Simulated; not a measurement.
**Carrier properties of Se under load (space group P3_121)**

Input:

```yaml
crystal:
  lattice:
    - [4.03372, 0.00000, 0.00000]
    - [-2.01686, 3.49330, 0.00000]
    - [0.00000, 0.00000, 5.12152]
  atoms:
    - { symbol: Se, position: [0.24897, 0.00000, 0.33333] }
    - { symbol: Se, position: [0.00000, 0.24897, 0.66667] }
    - { symbol: Se, position: [0.75103, 0.75103, 0.00000] }
```

All values below come from PBEsol+D3BJ with spin-orbit coupling, rigid bands (plane waves, PAW). Condition of this run: hydrostatic pressure -2 GPa (the target of the relaxation). Geometry: cell and atoms relaxed with PBEsol+d3bj, then loaded as said.

The band gap is 0.28 eV and the hole conductivity mass (300 K, dilute) is 0.30 (x), 0.30 (y), 0.23 (z) mₑ. The effective density of states N_v (300 K) is 7.7e18 cm⁻³ and the density-of-states mass, holes is 0.45 mₑ. The Seebeck coefficient, p-type 1e19 cm⁻³, 300 K is 267 μV/K.

Rigid bands; masses and Seebeck coefficients take one relaxation time τ for all states and one kind of carrier; polarons and phonon drag are left out. Geometry: cell and atoms relaxed with PBEsol+D3(BJ).

PBEsol with a dispersion correction tends to overbind, so the cell can be several per cent short, in bad cases over ten, which usually narrows a gap: Se under load (space group P3_121).
